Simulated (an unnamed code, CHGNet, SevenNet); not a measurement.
## MgCl₂ (R-3m, No. 166): properties by level of theory

```tsv
level (code)	equilibrium lattice constant a (Å)	lattice parameter c (Å)
CHGNet 0.3.0	3.708	19.068
CHGNet-r²SCAN	3.631	18.335
SevenNet-0	3.683	21.970
LDA (unnamed code)	3.568	17.097
r²SCAN-D4 (unnamed code)	3.630	17.694
```

Caveats: the cell moved over 20 % in volume from its start (SevenNet-0); the relaxation could not lower the start's symmetry, so the cell can be a saddle point above a distorted one (CHGNet 0.3.0, CHGNet-r²SCAN, SevenNet-0, LDA, r²SCAN-D4). The unnamed code's density-functional and Hartree–Fock values are scalar-relativistic unless marked +SOC, with PAW data made under PBE.

Static lattice: no zero-point or thermal effects.

The unnamed code is a first-principles code.
